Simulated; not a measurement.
```yaml
crystal:
  lattice:
    - [3.05790, 0.00000, 0.00000]
    - [-1.52895, 2.64822, 0.00000]
    - [0.00000, 0.00000, 52.46414]
  atoms:
    - { symbol: Li, position: [0.00000, 0.00000, 0.00001] }
    - { symbol: Li, position: [0.66667, 0.33333, 0.04763] }
    - { symbol: Li, position: [0.33333, 0.66667, 0.09521] }
    - { symbol: Li, position: [0.00000, 0.00000, 0.14283] }
    - { symbol: Li, position: [0.33333, 0.66667, 0.19047] }
    - { symbol: Li, position: [0.00000, 0.00000, 0.23811] }
    - { symbol: Li, position: [0.33333, 0.66667, 0.28573] }
    - { symbol: Li, position: [0.66667, 0.33333, 0.33335] }
    - { symbol: Li, position: [0.33333, 0.66667, 0.38096] }
    - { symbol: Li, position: [0.00000, 0.00000, 0.42855] }
    - { symbol: Li, position: [0.66667, 0.33333, 0.47616] }
    - { symbol: Li, position: [0.00000, 0.00000, 0.52380] }
    - { symbol: Li, position: [0.66667, 0.33333, 0.57145] }
    - { symbol: Li, position: [0.00000, 0.00000, 0.61906] }
    - { symbol: Li, position: [0.33333, 0.66667, 0.66668] }
    - { symbol: Li, position: [0.00000, 0.00000, 0.71429] }
    - { symbol: Li, position: [0.66667, 0.33333, 0.76188] }
    - { symbol: Li, position: [0.33333, 0.66667, 0.80950] }
    - { symbol: Li, position: [0.66667, 0.33333, 0.85714] }
    - { symbol: Li, position: [0.33333, 0.66667, 0.90478] }
    - { symbol: Li, position: [0.66667, 0.33333, 0.95240] }
```

Method: PBE (plane waves to 420 eV, PAW). No spin–orbit coupling. Its k-point mesh 27×27×2, Fermi–Dirac width 0.1 eV.

Q: Which polytype is this, and how does it compare with the cubic form?

A: Li 21R (hcchhhc), stacking ACBABABCBACACABACBCBC, hexagonality 57 %, space group R3m (a stacking that need not occur in nature); 0 meV/atom against 3C, layer spacing over a = 0.8170 (ideal 0.8165).
